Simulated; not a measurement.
**MgSe: stress against strain**

MgSe (rock salt, Fm-3m, 20.230 Å³/atom at rest) under an equal strain ε in the (001) plane with the normal axis free, as in a coherent film. PBEsol in a plane-wave DFT program (PAW, default set), 420 eV, 10×10×10 Γ-centred mesh, Fermi-Dirac smearing 0.05 eV; ions are relaxed within the symmetry of each cell. Stress is positive for a compressed cell.

Here s stands for strain and y for stress xx.

```csv
strain (%),stress xx (GPa)
-3.00,?
-1.50,2.36
-1.00,1.52
-0.50,0.74
0.00,0.00
0.50,-0.69
1.00,-1.33
1.50,-1.94
```

Task: Using a straight line, estimate the missing y at s = -3.00 from the other rows, showing the fit.

Result: Means: s 0, y 0.094. About the means, the sum of products is -10.015 and the sum of squares of s is 7.0000; the slope is their ratio. Least squares gives y = 0.094 - 1.4307·s. Residuals (row less fit): 0.120, -0.005, -0.069, -0.094, -0.069, 0.007, 0.112; standard error 0.095 (degrees of freedom: 5). The slope gives the biaxial elastic modulus of this plane = 143 ± 4 GPa. At the withheld row, y = 0.094 - 1.4307 × (-3.0) = 4.386 GPa. The calculation gives 5.20 GPa, 0.814 GPa above the prediction (11.4 % of the range of y with this row included). The row lies outside the fitted rows, so this is an extrapolation. From the scatter of the fitted rows alone, a prediction at this place has a standard error of 0.148 GPa, so the miss is 5.5 times that.

One order more, fitted to all 13 runs of the series, follows each within 0.03, so the miss is the next term of a smooth law. Rows are the converged runs of the series near zero and its far end; series whose fitted rows scatter by over a few per cent of the range, as at a crossing or softening among them, aren't shown in this form. Most that stay on the fit to the last digits aren't either.
